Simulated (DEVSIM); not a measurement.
Structure: Mo/Ta2O5/n-GaAs capacitor, at 400 K.

```csv
layer (left to right),material,thickness (nm),Nd (cm⁻³)
1,Ta2O5,7.60,-
2,GaAs,16000,1.7e15
```

Metal gate on the left, work function 4.6 eV. Fixed charge at the semiconductor interface 0 cm⁻² (in units of +e); no interface traps.

Constants are typed, rounded textbook-type inputs, not results; the design itself was drawn at random and stands for no fabricated device. Values at 300 K; Nc and Nv go as T^1.5, mobilities as T to minus their exponent, the gap by Varshni's rule with the affinity fixed.

```csv
parameter,Ta2O5,GaAs
gap (eV),4.4,1.424
affinity (eV),3.3,4.07
permittivity,24,12.9
Nc (cm⁻³),-,4.7e17
Nv (cm⁻³),-,9e18
Varshni α (eV/K),-,0.000541
Varshni β (K),-,204
```

Model (solved in DEVSIM): 1D Poisson equation in equilibrium, Boltzmann statistics, complete ionisation; no quantum confinement or tunnelling. Metal contacts follow the ideal Schottky-Mott rule: no Fermi-level pinning, no interface dipoles.

### Question
Tabulate band edges, carrier densities and field at -0.3 V on the gate.

### Answer
Energies count from the Fermi level of the right contact; mesh points crowd at the junctions.

```csv
x (μm),Ec (eV),Ev (eV),n (cm⁻³),p (cm⁻³),field (V/cm)
0.000,1.600,-2.800,< 1e2,< 1e2,-8900
0.001487,1.599,-2.801,< 1e2,< 1e2,-8900
0.004171,1.596,-2.804,< 1e2,< 1e2,-8900
0.006565,1.594,-2.806,< 1e2,< 1e2,-8900
0.008435,0.822,-0.555,3.2e7,1.4e12,-17000
0.01142,0.817,-0.560,3.7e7,1.2e12,-17000
0.01888,0.805,-0.573,5.3e7,8.4e11,-16000
0.04861,0.757,-0.620,2.1e8,2.1e11,-16000
0.1117,0.663,-0.714,3.2e9,1.4e10,-14000
0.2694,0.469,-0.908,8.8e11,5.0e7,-10000
0.6631,0.237,-1.140,7.5e14,59000,-2100
2.308,0.209,-1.169,1.7e15,26000,≈ 0
5.754,0.209,-1.169,1.7e15,26000,≈ 0
11.51,0.209,-1.169,1.7e15,26000,≈ 0
14.68,0.209,-1.169,1.7e15,26000,≈ 0
15.48,0.209,-1.169,1.7e15,26000,≈ 0
15.80,0.209,-1.169,1.7e15,26000,≈ 0
15.92,0.209,-1.169,1.7e15,26000,≈ 0
15.98,0.209,-1.169,1.7e15,26000,≈ 0
16.00,0.209,-1.169,1.7e15,26000,≈ 0
16.00,0.209,-1.169,1.7e15,26000,≈ 0
16.01,0.209,-1.169,1.7e15,26000,≈ 0
```
